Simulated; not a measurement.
Cost and result by functional for the adsorption energy of SiH3 on the 1x1 (10-10) surface of wurtzite AlN (cut with top plane Al + N), one in a 2x1 cell, started at the site 'bridge Al-Al-Al-N (span 3.1 Å)', in the program (plane waves, PAW). Single points on the PBE structure, on one kind of machine; costs are rough ratios of the slab run's core time (references not counted) to the cheapest single point. r2SCAN's cost holds its higher cutoff (500 against 420 eV). Differences are taken against r2SCAN for comparison alone: no measured value is at hand, so the table doesn't rank accuracy. The points keep PBE's geometry, so the relaxation of a polaron and the settling of charge on one site are left out.

Slab: 36 atoms, 8.9 Å thick at the start under the adsorbate (thin: gaps and levels are the slab's own); k 3x4x1, smearing 0.01 eV, dipole-corrected; 16 atoms held, the rest relaxed; no symmetry held; spin-polarised, ending with about 0.8 μB a cell; orders that need a larger cell were not tried, no spin-orbit, no U, no dispersion correction. At the end it is bonded to Al + N. In PBE it is, or lies within 0.03 eV of, the lowest of the starts that converged. These notes are the PBE run's. RPBE: The program's check for a lower electronic state was not made. r2SCAN: The program's check for a lower electronic state was not made. Adsorption energies are against SiH4(g) − ½ H2(g). A negative adsorption energy means that the adsorbate is more stable on the surface than in its reference.

```csv
functional,relative cost,adsorption energy (eV),less r2SCAN (eV)
RPBE,1,0.05,0.39
r2SCAN,2,-0.34,0.00
PBE (the relaxed run's value),–,-0.18,0.16
```

The values span 0.39 eV, while the single points' costs differ by a factor of roughly 2. Differences are of unrounded values.

The program is a quantum-chemistry and plane-wave code.
